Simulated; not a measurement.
Consider a (10-10) superlattice of 1 layers of CdSe and 9 of MgSe (both in the wurtzite type), in-plane lattice that of MgSe; the cell holds Cd2Se20Mg18 (MgSe held in this type, which need not be the stable form).

All values below come from PBE (plane waves to 420 eV, PAW). No spin–orbit coupling; PBE gaps are too small against experiment. Its k-point mesh 6×4×1, Fermi–Dirac width 0.01 eV.

Predict its period and gap.


| Item | Result |
|---|---|
| period | 37.10 Å |
| in-plane lattice vector | 4.258 Å |
| strain of bulk CdSe held on this lattice, in plane and along the normal | -2.87 and -4.06 %, then +3.72 % |
| PBE gap of the superlattice over the mesh and listed points off it | 1.85 eV |
